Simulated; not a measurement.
Results of r²SCAN (PAW) for L1₂ (Cu3Au-type) Cu₃Au.

Settings: plane-wave cutoff 600 eV, 18×18×18 k mesh, Fermi–Dirac smearing of the program's default width, no spin polarisation, scalar-relativistic PAW data made under PBE.

Computed at the level's own relaxed cell.

```xyz
4
Lattice="3.7343 0.0000 0.0000 0.0000 3.7343 0.0000 0.0000 0.0000 3.7343" Properties=species:S:1:pos:R:3 pbc="T T T"
Cu     0.0000     1.8672     1.8672
Cu     1.8672     0.0000     1.8672
Cu     1.8672     1.8672     0.0000
Au     0.0000     0.0000     0.0000
```

Give the elastic tensor (Voigt notation, GPa, ions relaxed, in the Cartesian axes of the cell as printed).


```
  203.2   139.7   139.7     0.0     0.0     0.0
  139.7   203.2   139.7     0.0     0.0     0.0
  139.7   139.7   203.2     0.0     0.0     0.0
    0.0     0.0     0.0    72.7     0.0     0.0
    0.0     0.0     0.0     0.0    72.7     0.0
    0.0     0.0     0.0     0.0     0.0    72.7
```

Spin–orbit coupling is not included; it can shift volumes and moduli of such heavy elements.

Static lattice: no zero-point or thermal effects.
